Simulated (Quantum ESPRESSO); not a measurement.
## Several settings converged on the (110) slab of Fe (cut from a parent of space group no. 229; 3 atoms in the cell)

```
Fe
1.0
    2.47804     0.00000     0.00000
   -3.30405     2.33631     0.00000
    0.00000     0.00000    18.04659
Fe
3
Direct
  0.00000   0.75000   0.38788
  0.00000   0.25000   0.50000
  0.00000   0.75000   0.61211
```
Moments meant for the start (each program seeds them in its own way; μB, in the order of the atoms Fe Fe Fe): 4.0 4.0 4.0.

Base method: PBE, PSlibrary PAW (PBE) pseudopotentials (plane waves; Quantum ESPRESSO 7.5).

Base settings: ecutwfc = 55 Ry; ecutrho = 330 Ry; occupations = smearing; smearing = gaussian; degauss = 0.0073499 Ry; nspin = 2; potentials = {Fe: Fe.pbe-n-kjpaw_psl.1.0.0.UPF}; K_POINTS = automatic 10 10 1 0 0 0; conv_thr = 1e-10 Ry; mixing_beta = 0.3.

The count of work is k-points × plane waves × bands × iterations; it is no time. 

**The vacuum**

The mesh stays at the base's, so the ladder's end is converged at best in this setting alone.

Only quantities that move along the ladder and can be compared are tabulated.

| vacuum between outermost atoms (Å) | free energy less the last step's (meV/atom) | largest difference of a force vector from the last step's (eV/Å) | net moment (μB/atom) | count of work / last |
|---|---|---|---|---|
| 3.0 | -253.18 | 0.751 | 2.367 | 0.38 |
| 5.0 | -21.88 | 0.046 | 2.307 | 0.72 |
| 10.0 | -0.05 | 0.001 | 2.300 | 0.91 |
| 14.0 | 0.00 | 0.000 | 2.300 | 1.0 |

Smallest vacuum between outermost atoms (Å) that holds the free energy within 1 meV/atom of the last step, with all finer ones: 10.0; the step before is off by 22 meV/atom.

Smallest vacuum between outermost atoms (Å) that holds the net moment within 0.01 μB/atom of the last step, with all finer ones: 5.0; the step before is off by 0.067 μB/atom.

Smallest vacuum between outermost atoms (Å) that holds the forces within 0.01 eV/Å of the last step, with all finer ones: 10.0; the step before is off by 0.046 eV/Å.

**The plane-wave cutoff**

Moved along: ecutrho.

The mesh stays at the base's, so the ladder's end is converged at best in this setting alone.

Only quantities that move along the ladder and can be compared are tabulated.

| ecutwfc | free energy less the last step's (meV/atom) | largest difference of a force vector from the last step's (eV/Å) | count of work / last |
|---|---|---|---|
| 28 Ry | 262.17 | 0.036 | 0.40 |
| 38 Ry | 42.54 | 0.004 | 0.63 |
| 47 Ry | 14.71 | 0.001 | 0.92 |
| 55 Ry | 0.00 | 0.000 | 1.0 |

Coarsest ecutwfc that holds the free energy within 5 meV/atom: not settled: the last two steps still differ by 15 meV/atom, over half the tolerance, so the ladder does not show it.

Coarsest ecutwfc that holds the forces within 0.01 eV/Å of the last step, with all finer ones: 38 Ry; the step before is off by 0.036 eV/Å.

On the base run: the starting cell has typed, rounded lattice constants, without a prior relaxation at this level. The slab is cut from that crystal, and its faces are unrelaxed. Its lattice was rescaled by up to half a per cent. The magnetic order is the one reached from the typed start; others were not searched systematically.
